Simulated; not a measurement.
Starting structure for a constructed model of the (0001) surface of wurtzite GaN, Ga-terminated, 2x2 Ga adatom at T4 (bottom of the slab: 3 H on 4 bottom sites).

```
CELL_PARAMETERS angstrom
      6.43695     0.00000     0.00000
     -3.21848     5.57456     0.00000
      0.00000     0.00000    30.00000
ATOMIC_POSITIONS crystal
  N  0.33333 0.16667 0.30360
  N  0.83333 0.16667 0.30360
  N  0.33333 0.66667 0.30360
  N  0.83333 0.66667 0.30360
  Ga 0.16667 0.33333 0.32514
  Ga 0.66667 0.33333 0.32514
  Ga 0.16667 0.83333 0.32514
  Ga 0.66667 0.83333 0.32514
  N  0.16667 0.33333 0.39098
  N  0.66667 0.33333 0.39098
  N  0.16667 0.83333 0.39098
  N  0.66667 0.83333 0.39098
  Ga 0.33333 0.16667 0.41253
  Ga 0.83333 0.16667 0.41253
  Ga 0.33333 0.66667 0.41253
  Ga 0.83333 0.66667 0.41253
  N  0.33333 0.16667 0.47837
  N  0.83333 0.16667 0.47837
  N  0.33333 0.66667 0.47837
  N  0.83333 0.66667 0.47837
  Ga 0.16667 0.33333 0.49991
  Ga 0.66667 0.33333 0.49991
  Ga 0.16667 0.83333 0.49991
  Ga 0.66667 0.83333 0.49991
  N  0.16667 0.33333 0.56575
  N  0.66667 0.33333 0.56575
  N  0.16667 0.83333 0.56575
  N  0.66667 0.83333 0.56575
  Ga 0.33333 0.16667 0.58730
  Ga 0.83333 0.16667 0.58730
  Ga 0.33333 0.66667 0.58730
  Ga 0.83333 0.66667 0.58730
  N  0.33333 0.16667 0.65314
  N  0.83333 0.16667 0.65314
  N  0.33333 0.66667 0.65314
  N  0.83333 0.66667 0.65314
  Ga 0.16667 0.33333 0.67468
  Ga 0.66667 0.33333 0.67468
  Ga 0.16667 0.83333 0.67468
  Ga 0.66667 0.83333 0.67468
  H  0.33333 0.16667 0.26760
  H  0.83333 0.16667 0.26760
  H  0.33333 0.66667 0.26760
  Ga 0.33333 0.16667 0.73240
```

Method: PBE (plane waves to 420 eV, PAW).

Set-up: 44 atoms, 13.9 Å thick at the start with caps and adatoms (thin: gaps and levels are the slab's own); mesh 4x4x1; 0.025 eV smearing; dipole correction on; 8 atoms held, the rest relaxed; start symmetry kept, larger cells not searched; no spin, no spin-orbit, no U. Held atoms (counted from 1): 9, 10, 11, 12, 13, 14, 15, 16.

**Question.** Which atoms move most when this structure relaxes, how far, and what energy is gained?

**Answer.** the energy falls by 1.00 eV. In PBE it is, or lies within 0.01 eV a 1x1 cell of, the lowest of the 3 structures of its composition computed so far; subsurface sites and larger cells were not tried. Moves over a fifth of the largest (Å, atoms counted from 1):

| atom | Δx | Δy | Δz |
|---|---|---|---|
| Ga40 | 0.00 | 0.00 | -0.30 |
| Ga37 | 0.03 | -0.01 | 0.15 |
| Ga38 | -0.03 | -0.01 | 0.15 |
| Ga39 | 0.00 | 0.03 | 0.15 |
| H41 | -0.01 | 0.01 | 0.11 |
| H42 | 0.01 | 0.01 | 0.11 |
| H43 | 0.00 | -0.01 | 0.11 |
| Ga44 | 0.00 | 0.00 | 0.11 |
| N33 | 0.00 | 0.00 | -0.09 |
| Ga6 | 0.00 | 0.08 | -0.01 |
| Ga7 | -0.07 | -0.04 | -0.01 |
| Ga8 | 0.07 | -0.04 | 0.00 |

Path of the relaxation:

```tsv
step	E − E_final (eV)
1	0.996
2	0.251
3	0.056
4	0.008
5	0.000
6	0.000
```
